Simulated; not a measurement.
```
CELL_PARAMETERS angstrom
      3.39914     0.00000     0.00000
      0.00000     3.39914     0.00000
      1.69957    -1.69957     2.40355
ATOMIC_POSITIONS crystal
  Ca 0.00000 0.00000 0.00000
  O  0.50000 0.50000 0.00000
```

Space group of this cell: Fm-3m, rock salt. The cell is taken as given; by r2SCAN its mean pressure is -0.9 GPa.

Method: r2SCAN (plane waves, PAW).

The current runs along the normal of the first two printed vectors; no spin-orbit coupling. Scaled by the factor s: the length along the current (ions clamped). The meshes follow the cell: 14×14×14 and 10×10 across at s = 0.97, 12×12×12 and 10×10 across at s = 1.00, 12×12×12 and 10×10 across at s = 1.03.

```tsv
s	mean pressure (GPa)	band gap (eV)
0.97	3.1	4.06
1.00	-0.9	4.20
1.03	-3.8	?
```

### Question
Take the slope of the band gap against ln s from the two given rows, extrapolate to s = 1.03, and say what the run there gives.

### Answer
Slope = (4.06 − 4.20) / ln 0.97 = 4.60 eV. The line gives 4.20 + (4.60) × ln 1.03 = 4.34 eV. The run gives 4.16 eV, 0.18 eV under the line, 129 % of the predicted step.
